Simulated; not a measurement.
## Effect of pressure 2.1 GPa on HgSe

Start from HgSe in the zinc blende structure (space group F-43m, No. 216; a = 6.2600 Å).

Perturbation: cell and atoms relaxed at a pressure of 2.1 GPa.

Method: PBE, PAW, cutoff 420 eV, scalar-relativistic without spin-orbit coupling. Settings: 13×13×13 k-points, 0.05 eV Fermi–Dirac smearing.

- Volume per atom = 29.34 Å³ (base 30.66 Å³)
- Density = 7.91 g/cm³ (base 7.57 g/cm³)
- Lattice parameter a = 6.168 Å (base 6.260 Å)
- Shortest interatomic distance = 2.671 Å (base 2.711 Å)
- Enthalpy H = E + PV relative to the base's energy = +0.39 eV/atom
- Band gap = zero (base zero)

Final structure:

```xyz
2
Lattice="0.0000 3.0842 3.0842 3.0842 0.0000 3.0842 3.0842 3.0842 0.0000" Properties=species:S:1:pos:R:3 pbc="T T T"
Hg     0.0000     0.0000     0.0000
Se     4.6264     4.6264     4.6264
```

Cost of the whole job for the changed cell (relaxation, final SCF and bands): roughly 28 core-seconds.

With Hg present, leaving out spin-orbit coupling can change the band edges. Load acts through the strain it causes; cell and atoms are relaxed under it. No phonon test of stability was made. Real HgSe turns from zinc blende to the denser cinnabar structure below 2.1 GPa; that phase was not computed, so the compressed cell here is zinc blende held past its real transition. The final runs are not spin-polarised. The zero gap is a property of the material: zinc blende HgSe is a semimetal with inverted bands.
